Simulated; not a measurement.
Start of a relaxation of WSe2 on TaS2 (TaS2 trigonal-prismatic (1H); WSe2 trigonal-prismatic (1H); with S of the lower layer towards Se of the upper; layers strained to one cell):

```
CELL_PARAMETERS angstrom
      3.31285     0.00000     0.00000
     -1.65642     2.86901     0.00000
      0.00000     0.00000    27.60000
ATOMIC_POSITIONS crystal
  S  0.66667 0.33333 0.32609
  Ta 0.33333 0.66667 0.38297
  S  0.66667 0.33333 0.43986
  Se 0.33333 0.66667 0.55217
  W  0.66667 0.33333 0.61304
  Se 0.33333 0.66667 0.67391
```

These are PBE (plane waves to 420 eV, PAW) values and carry that method's errors. Spin–orbit coupling is left out; the runs are not spin-polarised. Its k-point mesh 15×15×1, Fermi–Dirac width 0.05 eV. A dipole correction is on.

Without a dispersion term the force test is met over a range of spacings. Held fixed: the whole cell; free forces relaxed under 0.012 eV/Å.

Question: What does it relax into, and how much energy is released?

Answer: The energy falls by 0.029 eV, and the end has space group P3m1, which the start had and the run cannot lower; the largest move of an atom within the cell is 0.346 Å (Se6).

```
CELL_PARAMETERS angstrom
      3.31285     0.00000     0.00000
     -1.65642     2.86901     0.00000
      0.00000     0.00000    27.60000
ATOMIC_POSITIONS crystal
  S  0.66667 0.33333 0.31359
  Ta 0.33333 0.66667 0.37047
  S  0.66667 0.33333 0.42745
  Se 0.33333 0.66667 0.56456
  W  0.66667 0.33333 0.62553
  Se 0.33333 0.66667 0.68645
```
